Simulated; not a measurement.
Adsorption energy and surface dipole of H2 on monolayer 1H MoS2, one in a 3x3 cell, started at the site 'over Mo at depth 1.6 Å', worked from the runs' numbers; total energies count from the potentials' own zero.

Host crystal: monolayer 1H MoS2, with a band gap (PBE, scalar-relativistic without spin-orbit coupling).

These are PBE with D3(BJ) dispersion (plane waves to 420 eV, PAW) values and carry that method's errors.

Set-up: 29 atoms; mesh 2x2x1; 0.01 eV smearing; dipole correction on; 1 atoms held, the rest relaxed; no symmetry held; no spin, no spin-orbit, no U. At the end no host atom lies within bonding distance. In D3-corrected PBE it is, or lies within 0.03 eV of, the lowest of the starts that converged.

| quantity | value |
|---|---|
| slab with the adsorbate | -60905.607 eV |
| clean slab, same cell and mesh | -60873.796 eV |
| reference, H2(g) | -31.747 eV |
| area of the cell | 79.05 Å² |
| change of the step from the bottom to the top vacuum level | -0.008 eV |

What is the adsorption energy against this reference?

E(slab + adsorbate) − E(slab) − E(reference) = -0.06 eV, so in this state the adsorbate is more stable than in the reference, at a coverage of 1.27 a nm².
